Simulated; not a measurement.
# The (111)B surface of zinc-blende InP, P-terminated, OH on every top atom (bottom of the slab: 3 H on 4 bottom sites)

Computed with PBE (plane waves to 420 eV, PAW).

Set-up: 43 atoms, 15.3 Å thick at the start with caps and adatoms; mesh 3x3x1; 0.025 eV smearing; dipole correction on; 8 atoms held, the rest relaxed; no symmetry held; spin-polarised, no spin-orbit, no U. The slab shows no gap on its mesh. The starting moment vanished. It is one candidate, not shown to be the stable structure of the face.

```yaml
work_function_of_the_top_face: 2.79 eV
energy_released_by_relaxation: 1.02 eV
cost: around 80 core-minutes (rough)
```
